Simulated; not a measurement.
```
PtS
1.0
    3.66578     0.00000     0.00000
    1.83289     3.17466     0.00000
    0.00000     0.00000     5.65460
Pt S
2 2
Direct
  0.00000   0.00000   0.00000
  0.00000   0.00000   0.50000
  0.33333   0.33333   0.25000
  0.66667   0.66667   0.75000
```

No spin polarisation.

Calculations: r2SCAN (plane waves to 500 eV, PAW, no spin-orbit coupling). Γ-centred 18×18×11 mesh, Fermi–Dirac width 0.1 eV.

Task: Predict the in-plane stress, band gap and space group.

Result: The mean in-plane stress (compression positive) is +1.3 GPa and the band gap is zero. The space group comes out as P6_3/mmc (No. 194).

The cells carry an imposed strain or load. Whether these cells are dynamically stable was not tested. All final runs are without spin polarisation. The cell was made from PtS in the NiAs type structure (space group P6_3/mmc, No. 194; a hypothetical phase, not in the database extracts checked) by this change: biaxial strain −1.04 %, plane normal [001], relaxed out of plane.

The program is a quantum-chemistry and plane-wave code.
